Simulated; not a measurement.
A computed series for FeS2: pressure series

The parent structure is FeS2 (space group Pa-3, No. 205; a = 5.4035 Å; non-magnetic).

Cell and atoms are relaxed at each pressure.

Levels (PAW, earlier PAW set): PBE (420 eV, without spin-orbit coupling); r2SCAN (500 eV, no spin-orbit coupling).

The base cell above is that of PBE; each level relaxes its own structures.

```json
[
 {"case": "pressure −2 GPa", "lattice parameter a, PBE": "5.427 Å", "lattice parameter a, r2SCAN": "5.428 Å"},
 {"case": "pressure −1 GPa", "lattice parameter a, PBE": "5.415 Å", "lattice parameter a, r2SCAN": "5.416 Å"},
 {"case": "pressure 0.9 GPa", "lattice parameter a, PBE": "5.393 Å", "lattice parameter a, r2SCAN": "5.394 Å"},
 {"case": "pressure 2.1 GPa", "lattice parameter a, PBE": "5.380 Å", "lattice parameter a, r2SCAN": "5.380 Å"},
 {"case": "pressure 4.5 GPa", "lattice parameter a, PBE": "5.355 Å", "lattice parameter a, r2SCAN": "5.355 Å"},
 {"case": "pressure 9 GPa", "lattice parameter a, PBE": "5.313 Å", "lattice parameter a, r2SCAN": "5.313 Å"},
 {"case": "pressure 15 GPa", "lattice parameter a, PBE": "5.263 Å", "lattice parameter a, r2SCAN": "5.263 Å"},
 {"case": "pressure 22.5 GPa", "lattice parameter a, PBE": "5.208 Å", "lattice parameter a, r2SCAN": "5.208 Å"},
 {"case": "pressure 30 GPa", "lattice parameter a, PBE": "5.161 Å", "lattice parameter a, r2SCAN": "5.161 Å"}
]
```

The two levels differ by at most about 0.001 Å. They put the cases in the same order.

Load acts through the strain it causes; cell and atoms are relaxed under it. Whether these cells are dynamically stable was not tested. Competing high-pressure phases were not computed. Seeded moments were not kept for the base. All final runs are without spin polarisation.
